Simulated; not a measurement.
**TaC(111), Ta-ended-slab (2×2) on graphene (√7×√7), twisted by 19.1° (layers strained to one cell); the local minimum reached from a spacing of 2.6 Å, and another start can end elsewhere**

Computed with PBE+D3(BJ) (plane waves to 420 eV, PAW). Scalar-relativistic, without spin–orbit coupling; the runs are not spin-polarised. Its k-point mesh 6×6×1, Fermi–Dirac width 0.05 eV. A dipole correction is on.

| Quantity | Value |
|---|---|
| height from the highest graphene C atom to the lowest Ta atom (both facing layers are buckled, so their mean planes lie further apart) | 1.94 Å |
| step of the vacuum level across the stack (top less bottom) | +1.61 eV |
| in-plane strain of TaC(111), Ta-ended-slab against the same thin slab relaxed alone | +5.3 % |
| interaction energy of the frozen layers | -79.2 meV/Å² |
| interaction energy without the D3 term at this geometry | -35.7 meV/Å² |
| work functions of the lower and upper faces | 3.09 and 4.70 eV |

```yaml
crystal:
  lattice:
    - [6.52394, 0.00000, 0.00000]
    - [-3.26197, 5.64990, 0.00000]
    - [0.00000, 0.00000, 28.32500]
  atoms:
    - { symbol: C, position: [0.18975, 0.23591, 0.33082] }
    - { symbol: C, position: [0.33333, 0.66667, 0.33586] }
    - { symbol: C, position: [0.47588, 0.09469, 0.33243] }
    - { symbol: C, position: [0.61880, 0.52412, 0.33243] }
    - { symbol: C, position: [0.76409, 0.95384, 0.33082] }
    - { symbol: C, position: [0.90531, 0.38120, 0.33243] }
    - { symbol: C, position: [0.04616, 0.81025, 0.33082] }
    - { symbol: C, position: [0.23647, 0.04628, 0.33044] }
    - { symbol: C, position: [0.38078, 0.47559, 0.33320] }
    - { symbol: C, position: [0.52441, 0.90519, 0.33320] }
    - { symbol: C, position: [0.66667, 0.33333, 0.33449] }
    - { symbol: C, position: [0.80981, 0.76353, 0.33044] }
    - { symbol: C, position: [0.95372, 0.19019, 0.33044] }
    - { symbol: C, position: [0.09481, 0.61922, 0.33320] }
    - { symbol: Ta, position: [0.50265, 0.50205, 0.41144] }
    - { symbol: Ta, position: [0.49795, 0.00060, 0.41144] }
    - { symbol: Ta, position: [0.99940, 0.49735, 0.41144] }
    - { symbol: Ta, position: [0.00000, 0.00000, 0.40448] }
    - { symbol: C, position: [0.66667, 0.33333, 0.45017] }
    - { symbol: C, position: [0.67123, 0.83368, 0.44874] }
    - { symbol: C, position: [0.16244, 0.32877, 0.44874] }
    - { symbol: C, position: [0.16632, 0.83756, 0.44874] }
    - { symbol: Ta, position: [0.33096, 0.17310, 0.49376] }
    - { symbol: Ta, position: [0.33333, 0.66667, 0.49398] }
    - { symbol: Ta, position: [0.82690, 0.15786, 0.49376] }
    - { symbol: Ta, position: [0.84214, 0.66904, 0.49376] }
    - { symbol: C, position: [0.50026, 0.50034, 0.53853] }
    - { symbol: C, position: [0.49966, 0.99992, 0.53853] }
    - { symbol: C, position: [0.00008, 0.49974, 0.53853] }
    - { symbol: C, position: [0.00000, 0.00000, 0.53812] }
    - { symbol: Ta, position: [0.66667, 0.33333, 0.58313] }
    - { symbol: Ta, position: [0.66509, 0.83191, 0.58349] }
    - { symbol: Ta, position: [0.16682, 0.33491, 0.58349] }
    - { symbol: Ta, position: [0.16809, 0.83318, 0.58349] }
    - { symbol: C, position: [0.33333, 0.16667, 0.62900] }
    - { symbol: C, position: [0.33333, 0.66667, 0.62901] }
    - { symbol: C, position: [0.83333, 0.16667, 0.62900] }
    - { symbol: C, position: [0.83333, 0.66667, 0.62900] }
    - { symbol: Ta, position: [0.50000, 0.50000, 0.66721] }
    - { symbol: Ta, position: [0.50000, 0.00000, 0.66721] }
    - { symbol: Ta, position: [0.00000, 0.50000, 0.66721] }
    - { symbol: Ta, position: [0.00000, 0.00000, 0.66703] }
```
